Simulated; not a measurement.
## ZrO2, response to strain

Take ZrO₂ (space group P4_2/nmc, No. 137) as the base.

```
ZrO2
1.0
    3.62082     0.00000     0.00000
    0.00000     3.62082     0.00000
    0.00000     0.00000     5.28425
Zr O
2 4
Direct
  0.00000   0.00000   0.00000
  0.50000   0.50000   0.50000
  0.00000   0.50000   0.19251
  0.00000   0.50000   0.69251
  0.50000   0.00000   0.30749
  0.50000   0.00000   0.80749
```

Cartesian axes are those of the cell as printed.

Strains are applied to the cell and any free atomic positions relax; under biaxial strain the out-of-plane vector relaxes too; under stress the whole cell relaxes.

Method: PBE, PAW, 420 eV (spin-orbit coupling left out), earlier PAW set.

Notes on the quantities. energy relative to the base: free energy F.

| change | volume per atom | smallest direct gap | band gap | energy relative to the base |
|---|---|---|---|---|
| base | 11.55 Å³ | 4.14 eV | 4.04 eV | 0 meV/atom |
| biaxial strain −0.68 %, plane normal [001], relaxed out of plane | 11.42 Å³ | 4.19 eV | 4.12 eV | – |
| isotropic strain −1.88 % | 10.91 Å³ | 4.23 eV | 4.13 eV | +21 meV/atom |
| isotropic strain −1.14 % | 11.16 Å³ | 4.20 eV | 4.12 eV | +7.6 meV/atom |
| isotropic strain −0.57 % | 11.35 Å³ | [?] | [?] | [?] |
| uniaxial strain ε_yy = +4.63 % | 12.08 Å³ | 3.83 eV | 3.68 eV | +23 meV/atom |
| uniaxial stress, 5 GPa compression along z | 11.37 Å³ | 3.99 eV | 3.87 eV | +3.3 meV/atom |
| uniaxial stress, 1 GPa tension along x | 11.56 Å³ | 4.12 eV | 4.03 eV | +0.2 meV/atom |

Task: What belongs in the blanks?

Result: 
- isotropic strain −0.57 %, smallest direct gap: 4.17 eV
- isotropic strain −0.57 %, band gap: 4.09 eV
- isotropic strain −0.57 %, energy relative to the base: +1.9 meV/atom

Beyond what the load breaks, stability against distortions was not tested. This is not the structure that ZrO2 has at room temperature and ambient pressure.
